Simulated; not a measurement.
For Sn (I4/mmm, No. 139, 1 atom in the cell; start mp-623511; another form than the element's usual one), PBEsol (PAW) gives:

| Item | Result |
|---|---|
| bulk modulus | 55.5 GPa |
| cohesive energy | 3.55 eV/atom |

Q: What does r²SCAN (PAW) give for the same quantities?

A: 
- bulk modulus: 51.6 GPa (decreases by 7.0 %)
- cohesive energy: 3.02 eV/atom (falls by 0.53 eV/atom)

Changes are worked out from the printed values.

Unless a cell is named, each level is at its own relaxed cell (PBEsol 26.44, r²SCAN 27.26 Å³/atom).

Levels without +SOC leave out spin–orbit coupling, which shifts energies and cells of such heavy elements.

Caveats: the bulk modulus is −V dP/dV from two relaxed cells at ±2 % in volume (PBEsol, r²SCAN); the relaxation could not lower the start's symmetry, so the cell can be a saddle point above a distorted one (PBEsol, r²SCAN). The program's density-functional and Hartree–Fock values are scalar-relativistic unless marked +SOC, with PAW data made under PBE.

A start named mp-… is a Materials Project structure, which need not be a measured phase.
